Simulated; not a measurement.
Input and output of a self-consistent single point for AlNi3 (Pm-3m, 4 atoms in the cell) (unnamed code).

Method: LDA (PW92), PAW files made with PBE (plane waves; the unnamed code).

```yaml
crystal:
  lattice:
    - [3.52869, 0.00000, 0.00000]
    - [0.00000, 3.52869, 0.00000]
    - [0.00000, 0.00000, 3.52869]
  atoms:
    - { symbol: Al, position: [0.00000, 0.00000, 0.00000] }
    - { symbol: Ni, position: [0.00000, 0.50000, 0.50000], spin: 2.0 }
    - { symbol: Ni, position: [0.50000, 0.00000, 0.50000], spin: 2.0 }
    - { symbol: Ni, position: [0.50000, 0.50000, 0.00000], spin: 2.0 }
```
(The spins are starting values, not results.)

Reference input (self-consistent single point, DFT, PBE, plane waves, PAW files): kpoints.mp_grid.grid = 8 8 8; hamiltonian.xc = pbe; hamiltonian.pseudopotentials = {kind: paw} (an earlier, softer set of the program's PAW files); magnetization.spin_polarized = true; scf.occupations.method = gaussian; scf.occupations.width = 0.1 eV. This run's input differs from it in these lines:

Unnamed-code input:
```diff
@@ -13,3 +13,3 @@
 hamiltonian:
-  xc: pbe
+  xc: lda
   pseudopotentials: { paw: { folder: ./paw }, kind: paw }
```

Log, with long lists cut:

```
SCF iter   1: F=—  HF=-17833.952133 eV  |F-HF|=—  |Δ(HF+E_count)|=         —  Δρ=2.46e-1 (↑2.46e-1 ↓1.40e-1)  dr2=3.26e0  dr2_m=1.47e1  M=1.101 μB ∫|m|=1.373 μB  β_m=0.30  ethr=3.10e-3  ⟨swp⟩=6.4  Hψ=10375  notcnv=0  defer=1
Mixer restart at iter 1: flushing history
all-band conjugate gradients solve this SCF's bands
preconditioner: auto → Kerker (q_TF=auto, 2.849 Å⁻¹)
   [... lines left out ...]
SCF iter  11: F=—  HF=-17834.872396 eV  |F-HF|=—  |Δ(HF+E_count)|=   3.88e-9  Δρ=5.33e-6 (↑3.29e-6 ↓5.33e-6)  dr2=2.25e-8  dr2_m=5.05e-10  M=0.574 μB ∫|m|=0.674 μB  β_m=0.97  ethr=6.63e-10  ⟨swp⟩=2.3  Hψ=3311  notcnv=0  defer=213
SCF iter  12: F=-17834.872396 eV  HF=-17834.872396 eV  |F-HF|=6.18e-10  |Δ(HF+E_count)|=  6.26e-10  Δρ=8.38e-7 (↑5.86e-7 ↓8.38e-7)  dr2=5.15e-10  dr2_m=8.17e-12  M=0.574 μB ∫|m|=0.674 μB  ethr=3.94e-11  ⟨swp⟩=7.4  Hψ=11140  notcnv=0
SCF 1 converged in 12 iterations: F = -17834.872396 eV  dr2 = 5.15e-10
WARN: the net moment that the starting moments add up to was not kept …
Magnetization: 0.5745 μB (28.7872 up, 28.2128 down)
   [... lines left out ...]
Absolute magnetization: 0.6746 μB (∫|ρ↑−ρ↓|, with the PAW one-centre terms)
Free energy (F): -17834.872396 eV
Fermi energy:    15.780904 eV
   [... lines left out ...]
  atom   1  Al    -0.00000000     0.00000000     0.00000000
   [... zero for the other atoms too ...]
--- Stress (GPa, compression-positive) ---
       -8.297581       0.000000       0.000000
        0.000000      -8.297581       0.000000
        0.000000       0.000000      -8.297581
  P = ⅓ Tr σ = -8.2976 GPa (-82.976 kbar)
  The stress holds the Pulay correction. Without it, at fixed plane waves, as pw.x and ABINIT print it: P = -8.3607 GPa
```

The run converged in 12 iterations. Against the reference run the pressure goes from 6.31 to -8.30 GPa and the size of the net moment goes from 0.18 to 0.14 μB/atom.

The starting cell comes from a database of computed structures (which also holds hypothetical and non-ambient phases and stackings), without a prior relaxation at this level. Its lattice was rescaled by a random factor within 2.5 % of one. The moments shrank to a small part of their start, as expected of a weak itinerant ferromagnet such as Ni3Al. The program warned that a starting moment was not kept. With a pressure of about -8 GPa the cell is away from its equilibrium volume at this level. The unnamed code's pressure includes its estimate of the finite-basis (Pulay) stress.
